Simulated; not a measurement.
The reference is LiH in the rock salt structure (space group Fm-3m, No. 225; a = 4.007 Å). Axes: x, y, z lie along the cube axes.

Calculations: PBE/PAW, spin-orbit coupling left out, earlier PAW set.

A first run, uniaxial strain ε_yy = −0.84 %, gives secant values C11 ≈ 86 GPa and C12 ≈ 13 GPa from its stress. A second run applies isotropic strain +1.76 %.

**Question.** What does linear elasticity predict for the bulk modulus −ΔP/(ΔV/V₀) in the second run, and what does the run give?

**Answer.** Linear elasticity: (C11 + 2 C12)/3 = 37 GPa. The run gives 32 GPa; any difference comes from nonlinear terms at these strains and numerical noise.

Whether these cells are dynamically stable was not tested.
